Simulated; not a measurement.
# BN with two functionals, N → P

The reference is BN in the zinc blende structure (space group F-43m, No. 216; a = 3.625 Å).

(Cell as relaxed with PBE.)

Levels (PAW): PBE (420 eV, no spin-orbit coupling); PBEsol (420 eV, spin-orbit coupling left out).

Each level relaxes its own structure.

```tsv
base	PBE	PBEsol
volume per atom	5.95 Å³	5.86 Å³
lattice parameter a	3.625 Å	3.606 Å
band gap	4.46 eV	4.30 eV
```

One thing is altered: every N is replaced by P, then cell and atoms are relaxed.

```json
[
 {"quantity": "band gap", "PBE": "1.25 eV", "PBEsol": "(withheld)"},
 {"quantity": "smallest direct gap", "PBE": "3.39 eV", "PBEsol": "(withheld)"},
 {"quantity": "volume per atom", "PBE": "11.76 Å³", "PBEsol": "(withheld)"}
]
```

**Question.** What does PBEsol give?

**Answer.** 
- band gap, PBEsol: 1.11 eV
- smallest direct gap, PBEsol: 3.38 eV
- volume per atom, PBEsol: 11.54 Å³

PBE's band gap lies 0.14 eV above PBEsol's; PBE's smallest direct gap lies 0.01 eV above PBEsol's; PBE's volume per atom lies 0.22 Å³ above PBEsol's (1.9 %). Neither level is exact; PBEsol is the comparison here, not a measurement.

No phonon test of stability was made.
